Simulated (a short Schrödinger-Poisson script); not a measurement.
Stack: gated Al0.25Ga0.75N/GaN polarisation-induced gas, at 300 K.

| layer | material | thickness (nm) | Na (cm⁻³) |
|---|---|---|---|
| 1 | Al0.25Ga0.75N | 10 | - |
| 2 | GaN | 6000 | 6e15 |

Constants are typed, rounded textbook-type inputs, not results; the design itself was drawn at random and stands for no fabricated device. Al0.25Ga0.75N: permittivity 9.35, conduction-band edge (eV) 0.336, gap (eV) 3.91, electron mass (mₑ) 0.23, Nv at 300 K (cm⁻³) 4.6e19. GaN: permittivity 9.5, conduction-band edge (eV) 0, gap (eV) 3.43, Nv at 300 K (cm⁻³) 4.6e19.

Channel valleys (confinement mass, in-plane density-of-states mass, number): Γ 0.2, 0.2, 1. At the gate the conduction-band edge of layer 1 lies 1.17 eV − eVg above the Fermi level of the channel; the field vanishes at the back. Sheet of polarisation charge: +1.2e13 e/cm² at 10 nm from the gate. The barrier under the gate holds no holes. Gaps are held at their typed values at every temperature. Mesh 0.08 nm at interfaces.

From a short Schrödinger-Poisson script (our own, NumPy): 1D Poisson equation in equilibrium, electrons quantum, Hartree plus LDA exchange-correlation (BenDaniel-Duke, 40 states a valley, the channel's in-plane mass for all, wave functions free to enter the barrier), parabolic valleys, classical holes, full ionisation, no traps, pinning or gate leakage.

The same stack at other levels of the model or other numerical settings:

| run | sheet density of all electrons at Vg = 0.5 V (cm⁻²) | sheet density of all electrons at Vg = -1 V (cm⁻²) | capacitance at Vg = 0.5 V (μF/cm²) | centroid of the channel electrons at Vg = 0.5 V (nm) | rough cost against the base |
|---|---|---|---|---|---|
| base | 8.50e12 | 1.65e12 | 0.766 | 1.77 | about 1 |
| electrons treated as classical, Boltzmann | 9.12e12 | 1.79e12 | 0.802 | 0.76 | 0.02 |
| electrons treated as classical, Fermi-Dirac | 8.35e12 | 1.69e12 | 0.731 | 1.64 | 0.07 |
| electrons treated as quantum, Hartree | 8.30e12 | 1.55e12 | 0.759 | 1.95 | 0.6 |
| mesh six times as coarse | 8.50e12 | 1.65e12 | 0.766 | 1.70 | 0.3 |
| one subband a valley | 8.47e12 | 1.64e12 | 0.761 | 1.48 | 0.3 |

The classical rows ignore confinement, and Boltzmann statistics overrate the density once the band edge passes the Fermi level.
